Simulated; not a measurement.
ZnS under load (space group P6_3mc), PBEsol with spin-orbit coupling, rigid bands. Condition of this run: uniaxial stress zz = 2 GPa (compression positive) (the target of the relaxation). Band gap 2.22 eV, N_c = 1.97e18 cm⁻³ and N_v = 4.36e19 cm⁻³ at 300 K, conductivity masses along z (a = (3.80, 0.00, 0.00) Å; b = (-1.90, 3.29, 0.00) Å; c = (0.00, 0.00, 6.11) Å) of 0.175 mₑ (electrons) and 1.02 mₑ (holes). Take k_BT = 0.02585 eV.

Task: What thermal injection velocity √(2k_BT/πm) limits a ballistic channel along the direction named?

Result: 1.29e7 cm/s for electrons and 5.33e6 cm/s for holes, a ratio of √(m_h/m_e) = 2.41, for dilute carriers.

Task: Find the intrinsic carrier density and the intrinsic Fermi level.

Result: n_i = √(N_c N_v) exp(−E_g/2k_BT) = 9.27e18 × exp(−42.94) = 2.1e0 cm⁻³. The level lies (k_BT/2) ln(N_v/N_c) = 40 meV from mid-gap (positive towards the conduction band). Each 0.1 eV added to the gap lowers n_i by a factor of 6.9.

Task: A film of it is 3 nm thick, with its normal along the direction named. Estimate the confinement energies in an infinite well.

Result: ħ²π²/(2m t²) = 0.376 eV·nm²/(m/mₑ × t²) gives 239 meV for electrons and 41.0 meV for holes, so the gap would widen to about 2.50 eV. Finite barriers and nonparabolic bands lower this, and with several valleys or bands the heaviest mass along the normal sets the lowest level, not this average.

Rigid bands with the computed gap; masses take one relaxation time for all states.
